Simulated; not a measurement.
The structure below was relaxed with PBE-D3(BJ) (PAW, no spin-orbit coupling).

```
CELL_PARAMETERS angstrom
      1.89173     1.09219     3.36980
     -1.89173     1.09219     3.36980
      0.00000    -2.18439     3.36980
ATOMIC_POSITIONS crystal
  As 0.26972 0.26972 0.26972
  As 0.73028 0.73028 0.73028
```

**Question.** Find the space group and the Wyckoff positions.

**Answer.** Space group R-3m, hexagonal axes (No. 166); a = 3.783 Å, b = 3.783 Å, c = 10.109 Å, α = 90.00°, β = 90.00°, γ = 120.00°

```tsv
atom	site	symmetry	x	y	z
As	6c	3m	0.0000	0.0000	0.2697
```

**Question.** Describe the coordination.

**Answer.** The crystal has 6 atoms in its conventional cell. Lattice parameters: a = b = 3.7835 Å, c = 10.1094 Å, α = β = 90.00°, γ = 120.00°. As is surrounded by 3 As at 2.535 Å and 3 As at 3.019 Å (octahedral). (Neighbours: up to the widest gap in distance over summed covalent radii, below 1.35, at either atom.)

Relaxations keep the symmetry of their start, so a distortion to a lower symmetry or another phase is not found.
